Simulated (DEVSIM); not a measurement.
Structure: illuminated In0.49Ga0.51P p-on-n cell, one wavelength, at 300 K.

| layer (left to right) | material | thickness (μm) | Nd (cm⁻³) | Na (cm⁻³) | τn (s) | τp (s) | absorption coefficient (cm⁻¹) |
|---|---|---|---|---|---|---|---|
| 1 | In0.49Ga0.51P | 0.260 | - | 1.8e18 | 3.7e-9 | 4e-9 | 18000 |
| 2 | In0.49Ga0.51P | 2.10 | 9.2e15 | - | 4.3e-8 | 4.3e-8 | 18000 |

Left contact: ohmic, minority electron recombination velocity 3e6 cm/s. Right contact: ohmic, minority hole recombination velocity 1e5 cm/s. Voltage is applied to the left contact. Recombination: SRH at mid-gap, radiative, Auger. Light enters at the left, 1.8e18 photons cm⁻² s⁻¹, one pass, no reflection. Mobility is μmin + (μ − μmin)/(1 + (N/Nref)^α).

This is a model device: material constants are rounded textbook-type values typed into the input, and sizes, dopings and lifetimes were drawn at random. Values at 300 K.

| parameter | In0.49Ga0.51P |
|---|---|
| gap (eV) | 1.89 |
| affinity (eV) | 4 |
| permittivity | 11.8 |
| Nc (cm⁻³) | 9e17 |
| Nv (cm⁻³) | 1.3e19 |
| μn (cm²/Vs) | 1500 |
| μp (cm²/Vs) | 80 |
| μn,min | 400 |
| μp,min | 15 |
| Nref,n | 2e16 |
| Nref,p | 1.5e17 |
| αn | 0.7 |
| αp | 0.8 |
| B (cm³/s) | 1e-10 |
| Cn (cm⁶/s) | 3e-30 |
| Cp (cm⁶/s) | 3e-30 |

Model (solved in DEVSIM): 1D drift-diffusion, Boltzmann statistics, complete ionisation; no tunnelling, impact ionisation, image-force lowering or self-heating.

Problem. Give the small-signal capacitance in reverse bias (quasi-static).

Solution. 
```json
[
 {"V (V)": "-0.04", "C (nF/cm²)": "21.3"},
 {"V (V)": "-0.1", "C (nF/cm²)": "21.0"},
 {"V (V)": "-0.2", "C (nF/cm²)": "20.4"},
 {"V (V)": "-0.3", "C (nF/cm²)": "19.8"},
 {"V (V)": "-0.4", "C (nF/cm²)": "19.3"},
 {"V (V)": "-0.6", "C (nF/cm²)": "18.5"},
 {"V (V)": "-0.8", "C (nF/cm²)": "17.7"},
 {"V (V)": "-1", "C (nF/cm²)": "17.0"},
 {"V (V)": "-1.3", "C (nF/cm²)": "16.1"},
 {"V (V)": "-1.6", "C (nF/cm²)": "15.3"},
 {"V (V)": "-2", "C (nF/cm²)": "14.5"}
]
```
